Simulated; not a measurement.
Consider a (001) superlattice of 6 double layers of CdTe and 6 of HgSe (both in the zinc blende type), in-plane lattice that of CdTe; the first cation plane of HgSe is replaced by that of CdTe, so both interfaces are alike; the cell holds Cd7Te6Se6Hg5.

Level of theory: PBE (plane waves to 420 eV, PAW). Scalar-relativistic, without spin–orbit coupling; with elements this heavy it can move edges by tenths of an eV. Its k-point mesh 7×7×1, Fermi–Dirac width 0.01 eV. The band edges are sought only on this mesh and a few listed points, so the gap is an upper bound: states between these points could narrow or close it.

**Question.** Predict its period and gap.

**Answer.** 
```
Property                                                                                Result
-----------------------------------------------------------------------  ---------------------
period                                                                                 36.97 Å
in-plane lattice vector                                                                4.680 Å
strain of bulk HgSe held on this lattice, in plane and along the normal  +5.72 %, then -8.61 %
PBE gap of the superlattice over the mesh and listed points off it                     0.13 eV
```
